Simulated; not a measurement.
**BaS, response to strain**

The parent structure is BaS in the rock salt structure (space group Fm-3m, No. 225).

```
BaS
1.0
    0.00000     3.21440     3.21440
    3.21440     0.00000     3.21440
    3.21440     3.21440     0.00000
Ba S
1 1
Direct
  0.00000   0.00000   0.00000
  0.50000   0.50000   0.50000
```

Cartesian axes are those of the cell as printed.

Strains are applied to the cell and any free atomic positions relax; under biaxial strain the out-of-plane vector relaxes too.

Level of theory: PBE, no SOC.

```json
[
 {"biaxial strain, plane normal [111], relaxed out of plane (%)": "-2.5", "out-of-plane strain (%)": "2.16"},
 {"biaxial strain, plane normal [111], relaxed out of plane (%)": "-2.08", "out-of-plane strain (%)": "1.80"},
 {"biaxial strain, plane normal [111], relaxed out of plane (%)": "-1.67", "out-of-plane strain (%)": "1.44"},
 {"biaxial strain, plane normal [111], relaxed out of plane (%)": "-1.25", "out-of-plane strain (%)": "?"},
 {"biaxial strain, plane normal [111], relaxed out of plane (%)": "-0.83", "out-of-plane strain (%)": "0.71"},
 {"biaxial strain, plane normal [111], relaxed out of plane (%)": "-0.42", "out-of-plane strain (%)": "0.37"},
 {"biaxial strain, plane normal [111], relaxed out of plane (%)": "0", "out-of-plane strain (%)": "0.00"}
]
```

Task: Fit ε⊥ = −νε + γε² (strains in %) to the rows shown and predict the withheld row.

Result: Least squares on the printed values gives ν = 0.86 (the biaxial Poisson response) and γ = 0.001 (largest residual 0.01 %); this predicts 1.08 %, and the run gives 1.08 %, in agreement.

No phonon test of stability was made.
